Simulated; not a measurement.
Band-edge transport in semiconductors and insulators: CdSe (P6_3mc) under several functionals (unnamed code with spin-orbit coupling). The PBE cell:

```
CdSe
1.0
    4.38276     0.00000     0.00000
   -2.19138     3.79559     0.00000
    0.00000     0.00000     7.15501
Cd Se
2 2
Direct
  0.66667   0.33333   0.50007
  0.33333   0.66667   0.00007
  0.66667   0.33333   0.87579
  0.33333   0.66667   0.37579
```

```
Functional  cell relaxed with  volume (Å³/atom)  band gap  electron conductivity mass  hole conductivity mass  Seebeck coefficient, n-type 1e19 cm⁻³
----------  -----------------  ----------------  --------  --------------------------  ----------------------  -------------------------------------
PBE                       PBE             29.76   0.43 eV                    0.067 mₑ                 1.05 mₑ                               -49 μV/K
PBEsol                 PBEsol             28.13   0.42 eV                    0.063 mₑ                 0.95 mₑ                               -48 μV/K
```

For the band gap, PBE gives 0.43 eV and PBEsol 0.42 eV: the two agree within 2 %.

The PBE and PBEsol rows stand on cells whose volumes differ by 5.8 %, so the difference holds the effect of the cell as well as that of the functional.

Masses are for dilute carriers at 300 K, harmonic means over directions unless an axis is named. Seebeck coefficients are for the stated density at 300 K, with one relaxation time for all states and whether or not that doping can be reached.
